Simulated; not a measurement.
AlN (model structure, rocksalt, Fm-3m, No. 225, 6 atoms in a hexagonal cell), treated with G0W0@PBEsol (plane waves, hard PAW, contour deformation).

The same calculation (at the PBEsol cell, 8.275 Å³/atom) with different numerical settings; throughout: k mesh 3×3×2:

| run | response cutoff (eV) | empty bands | quasiparticle gap on the mesh (eV) | quasiparticle gap at Γ (eV) | rough time |
|---|---|---|---|---|---|
| 1 | 100 | 207 | 6.875 | 7.157 | 70 core-s |
| 2 | 150 | 380 | 7.051 | 7.250 | 3 core-min |
| 3 | 200 | 586 | 7.151 | 7.283 | 7 core-min |
| 4 | 250 | 819 | 7.217 | 7.296 | 20 core-min |
| 5 | 300 | 1076 | 7.259 | 7.303 | 40 core-min |
| 6 | 400 | 1657 | ? | ? | 70 core-min |

Question: Some entries are withheld; supply them.

Answer: 
- 6, quasiparticle gap on the mesh (eV): 7.307
- 6, quasiparticle gap at Γ (eV): 7.312

In the column quasiparticle gap on the mesh (eV) the first row differs from the last by -0.432 and the next to last by -0.048.

The last row is no converged limit: other settings stay fixed. The k mesh misses the X point of the cubic lattice, where rocksalt AlN has its conduction-band minimum, so the gap on the mesh is larger than the true indirect gap.

A model structure was made by putting elements into a prototype or built by hand; it is no filed structure, need not be a known phase, and can be a saddle point held by its symmetry.

The program is a code for electronic structure.
